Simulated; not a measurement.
## The (311) surface of bcc Mo in its 1x1 cell, outermost plane spacing 0.48 Å in the ideal cut

Level of theory: PBE (plane waves to 420 eV, PAW).

Model: 23-atom slab, 10.5 Å thick at the start (thin: gaps and levels are the slab's own), 9x5x1 mesh, Fermi-Dirac 0.1 eV, dipole correction, all atoms relaxed; held to the part of the start's symmetry that mesh and held atoms allow; no spin, no spin-orbit, no U.

The surface energy (mean of both faces) comes out as 3.08 J/m² and the surface energy before relaxation comes out as 3.36 J/m². The work function of the top face is 3.91 eV and the energy released by relaxation comes out as 1.20 eV. The cost is about 40 core-minutes (a rough figure).
